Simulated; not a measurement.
The parent structure is KCl in the rock salt structure (space group Fm-3m, No. 225; a = 6.2437 Å). Axes: x, y, z lie along the cube axes.

The values are results of plane-wave PAW DFT at the PBEsol level (unnamed code 420 eV), without spin-orbit coupling, not measurements.

It is then changed as follows: a free-standing slab of 6 layers (12 atoms, 2 a layer) is cut normal to the z axis, with 15 Å of vacuum and the in-plane cell held at bulk.

What happens to the excess energy per area of both faces?

The excess energy per area of both faces (slab less bulk energy over the cell's area: twice a surface energy) is 0.26 J/m².

What does the calculation give for the gap character after the change?

The gap character is direct at Γ.

Slab and bulk use different k-meshes, which limits the precision of the excess energy. No phonon test of stability was made. Labels are those of the standard path for the cell's own space group.
